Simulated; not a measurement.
A computed series for Ti: pressure series

Base system: Ti in the hcp (Mg type) structure (space group P6_3/mmc, No. 194; a = 2.901 Å, c = 4.591 Å).

Cell and atoms are relaxed at each pressure.

Levels (PAW): PBEsol (420 eV, spin-orbit coupling left out); r2SCAN (500 eV, without spin-orbit coupling); PBEsol+SOC (420 eV, noncollinear with spin-orbit coupling).

Pressures by level, all at the geometries relaxed with PBEsol:

```tsv
case	PBEsol	r2SCAN	PBEsol+SOC
base	0.0 GPa	4.2 GPa	0.0 GPa
pressure −2 GPa	-2.0 GPa	2.0 GPa	-2.0 GPa
pressure −1 GPa	-1.0 GPa	3.1 GPa	-1.0 GPa
pressure 0.9 GPa	0.9 GPa	5.2 GPa	0.9 GPa
pressure 4.5 GPa	4.5 GPa	9.2 GPa	4.5 GPa
pressure 9 GPa	9.0 GPa	14.1 GPa	9.0 GPa
pressure 15 GPa	15.0 GPa	20.6 GPa	15.0 GPa
pressure 22.5 GPa	22.5 GPa	28.8 GPa	22.5 GPa
```

Single points use the geometry relaxed with PBEsol. Their cutoffs differ, which shifts pressures a little. Differences between runs with and without spin-orbit coupling are approximate. Load acts through the strain it causes; cell and atoms are relaxed under it. Stability against distortions was not tested. No other phases were tried under pressure. The runs without spin-orbit coupling are not spin-polarised.
